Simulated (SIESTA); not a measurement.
Short convergence ladders for a (111) slab of Mg2Si (cut from a parent of space group no. 225; 9 atoms in the cell)

```xyz
9
Lattice="4.4767 0.0000 0.0000 2.2383 3.8769 0.0000 0.0000 0.0000 23.1380" Properties=species:S:1:pos:R:3 pbc="T T T"
Mg     4.4767     2.5846     7.0000
Mg     2.2383     1.2923     8.8276
Mg     0.0000     0.0000    10.6552
Mg     4.4767     2.5846    12.4828
Mg     2.2383     1.2923    14.3104
Mg     0.0000     0.0000    16.1380
Si     0.0000     0.0000     7.9138
Si     2.2383     1.2923    11.5690
Si     4.4767     2.5846    15.2242
```

Base method: LDA PW92, numerical atomic orbitals TZP, PseudoDojo LDA standard norm-conserving potentials (rewritten from UPF to PSML) (SIESTA).

Base settings: XC.functional = LDA; XC.authors = PW92; potentials = PseudoDojo LDA standard; PAO.BasisSize = TZP; PAO.EnergyShift = 0.01 Ry; MeshCutoff = 300 Ry; kgrid.MonkhorstPack = 3 3 1; OccupationFunction = FD; ElectronicTemperature = 10 meV; MaxSCFIterations = 150.

Core times come from one kind of shared machine, to one figure; runs under 30 s give none.

**The vacuum**

The mesh stays at the base's, so the ladder's end is converged at best in this setting alone.

Only quantities that move along the ladder and can be compared are tabulated; forces are left out, as grid noise moves with the cell.

```tsv
vacuum between outermost atoms (Å)	free energy less the last step's (meV/atom)	gap on the mesh (eV)
3.0	-91.95	0.536
4.0	-34.69	0.375
5.0	-8.95	0.505
6.0	-0.56	0.704
7.0	-0.03	0.694
8.0	-0.01	0.693
10.0	0.01	0.693
12.0	0.00	0.693
14.0	0.00	0.693
17.0	0.00	0.693
20.0	0.00	0.693
25.0	0.00	0.693
30.0	0.00	0.693
```

Smallest vacuum between outermost atoms (Å) that holds the free energy within 5 meV/atom of the last step, with all finer ones: 6.0; the step before is off by 9.0 meV/atom.

Smallest vacuum between outermost atoms (Å) that holds the gap on the mesh within 0.05 eV of the last step, with all finer ones: 6.0; the step before is off by 0.19 eV.

**The k-point mesh**

Only quantities that move along the ladder and can be compared are tabulated.

```tsv
kgrid.MonkhorstPack	free energy less the last step's (meV/atom)	largest difference of a force vector from the last step's (eV/Å)	gap on the mesh (eV)	core time / last (rough)
2 2 1	377.71	0.567	0.154	0.5
3 3 1	102.24	0.159	0.693	0.7
4 4 1	38.93	0.043	0.277	0.7
5 5 1	13.66	0.017	0.526	0.5
6 6 1	5.58	0.012	0.310	0.8
7 7 1	2.64	0.007	0.451	0.6
9 9 1	0.59	0.002	0.409	0.6
10 10 1	0.29	0.001	0.318	0.7
12 12 1	0.07	0.000	0.319	0.6
14 14 1	0.02	0.000	0.319	0.9
16 16 1	0.00	0.000	0.319	1
```

Coarsest kgrid.MonkhorstPack that holds the free energy within 0.5 meV/atom of the last step, with all finer ones: 10 10 1; the step before is off by 0.59 meV/atom.

Coarsest kgrid.MonkhorstPack that holds the forces within 0.005 eV/Å of the last step, with all finer ones: 9 9 1; the step before is off by 0.007 eV/Å.

The gap on the mesh jumps up and down from mesh to mesh; it is no smooth measure of convergence.

**The cutoff of the real-space grid**

The mesh stays at the base's, so the ladder's end is converged at best in this setting alone.

Only quantities that move along the ladder and can be compared are tabulated.

| MeshCutoff | free energy less the last step's (meV/atom) | largest difference of a force vector from the last step's (eV/Å) | core time / last (rough) |
|---|---|---|---|
| 150 Ry (165 Ry used) | -1.17 | 0.027 | – |
| 180 Ry (188 Ry used) | 0.00 | 0.015 | – |
| 210 Ry (238 Ry used) | -0.10 | 0.003 | – |
| 255 Ry (294 Ry used) | 0.02 | 0.001 | – |
| 300 Ry (323 Ry used) | 0.00 | 0.001 | 0.6 |
| 360 Ry (376 Ry used) | 0.00 | 0.004 | 0.6 |
| 450 Ry (460 Ry used) | 0.00 | 0.001 | 0.5 |
| 600 Ry (662 Ry used) | 0.00 | 0.000 | 1 |

Coarsest MeshCutoff that holds the forces within 0.01 eV/Å of the last step, with all finer ones: 210 Ry (238 Ry used); the step before is off by 0.015 eV/Å.

Coarsest MeshCutoff that holds the free energy within 0.5 meV/atom of the last step, with all finer ones: 180 Ry (188 Ry used); the step before is off by 1.2 meV/atom.

On the base run: the starting cell has typed, rounded lattice constants, without a prior relaxation at this level. The slab is cut from that crystal, and its faces are unrelaxed. Its lattice was rescaled by up to half a per cent. Spin polarisation is off, though cut faces can carry moments; a gap of a slab can lie between surface states. Values carry the incompleteness of an atom-centred basis. Another mesh or the band path of this cell gives a smaller gap, so this value is not converged in the mesh.
